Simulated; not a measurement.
Base system: MgTe in the wurtzite structure (space group P6_3mc, No. 186; a = 4.5609 Å, c = 7.4130 Å). Axes: x lies along a and z along c of the hexagonal cell.

All numbers come from PBEsol (plane waves to 420 eV, PAW, no SOC).

Base values:

```
Item                             Result
-----------------------------  --------
Shortest interatomic distance  278.7 pm
Band gap                        2.39 eV
```

One thing is altered: a free-standing slab of 4 double layers (16 atoms, 4 a double layer, each of two atomic planes) is cut normal to the y axis, with 15 Å of vacuum and the in-plane cell held at bulk, and its atoms are relaxed.

Question: Estimate the effect on the excess energy per area of both faces.

Answer: The excess energy per area of both faces (slab less bulk energy over the cell's area: twice a surface energy) is 0.66 J/m².

Question: Estimate the effect on the shortest interatomic distance.

Answer: The shortest interatomic distance shrinks by 12.16 pm (278.7 pm → 266.6 pm).

Question: Predict the change of the spacing d23, between the second and third atomic planes from the surface, from its bulk value of 2.633 Å.

Answer: The change of the spacing d23 from its bulk value of 2.633 Å is +1.7 %.

Question: How does this affect the band gap?

Answer: The band gap increases by 0.02 eV to 2.41 eV.

Slab and bulk use different k-meshes, which limits the precision of the excess energy. Spin-orbit coupling, missing from the scalar runs, can matter with Te. Stability against distortions was not tested.

The program is an electronic-structure code.
